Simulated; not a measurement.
Start from Ti (space group P6/mmm, No. 191; a cell from a computed database, its experimental status unchecked; relaxed with 0.1 eV smearing).

```
CELL_PARAMETERS angstrom
      4.58099     0.00000     0.00000
     -2.29050     3.96725     0.00000
      0.00000     0.00000     2.83223
ATOMIC_POSITIONS crystal
  Ti 0.00000 0.00000 0.00000
  Ti 0.33333 0.66667 0.50000
  Ti 0.66667 0.33333 0.50000
```

Cartesian axes are those of the cell as printed.

Calculations: PBE (PAW, spin-orbit coupling left out), earlier PAW set.

One thing is altered: uniaxial stress, 2 GPa compression along z; all other stress components relax to zero.

Question: Estimate the effect on the secant Young's modulus along z, mean lateral Poisson ratio and energy relative to the base.

Answer: The secant Young's modulus along z is 230 GPa; the mean lateral Poisson ratio amounts to 0.19; the energy grows by 0.9 meV/atom.

Load acts through the strain it causes; cell and atoms are relaxed under it. Beyond what the load breaks, stability against distortions was not tested. The final runs are not spin-polarised. This is not the structure that Ti has at room temperature and ambient pressure.
